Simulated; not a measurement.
Br on the 1x1 (0001) surface of hexagonal WC (cut with top plane W), one in a 2x2 cell, energies for each (29.6 Å²). Energies are against ½ Br2(g), without zero-point or thermal terms; each row is named by its start.

Method: PBE (plane waves to 420 eV, PAW).

Which site binds most strongly?
A) over C at depth 1.4 Å
B) hollow W-W-W
C) top W

A, over C at depth 1.4 Å. Adsorption energies: over C at depth 1.4 Å -2.57 eV; hollow W-W-W -2.38 eV; top W -1.55 eV.
